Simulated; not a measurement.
Effective masses and thermopower of CuI under load (space group F-43m)

Here is the system:

```
CELL_PARAMETERS angstrom
      0.00000     2.88976     2.88976
      2.88976     0.00000     2.88976
      2.88976     2.88976     0.00000
ATOMIC_POSITIONS crystal
  Cu 0.25000 0.25000 0.25000
  I  0.00000 0.00000 0.00000
```

Level of theory: PBEsol with spin-orbit coupling, rigid bands (plane waves, PAW). Condition of this run: hydrostatic pressure 5 GPa with spin-orbit coupling (the target of the relaxation). Geometry: cell and atoms relaxed with PBEsol, then loaded as said. The zincblende structure is kept under load, though real CuI changes to other phases before this pressure.

| Item | Result |
|---|---|
| band gap | 1.23 eV |
| electron conductivity mass (300 K, dilute) | 0.154 mₑ |
| hole conductivity mass (300 K, dilute) | 0.57 mₑ |
| effective density of states N_c (300 K) | 1.5e18 cm⁻³ |
| effective density of states N_v (300 K) | 2.1e19 cm⁻³ |
| density-of-states mass, electrons | 0.151 mₑ |
| density-of-states mass, holes | 0.88 mₑ |
| Seebeck coefficient, n-type 1e19 cm⁻³, 300 K | -92 μV/K |
| Seebeck coefficient, p-type 1e19 cm⁻³, 300 K | 280 μV/K |
| best p-type power factor at 300 K for τ = 10 fs (best axis; densities from 1e16 to 1e21 cm⁻³ tried, whether or not they can be reached) | 5.9 μW/(cm·K²) at 1e20 cm⁻³ |

Rigid bands; masses and Seebeck coefficients take one relaxation time τ for all states and one kind of carrier; polarons and phonon drag are left out.
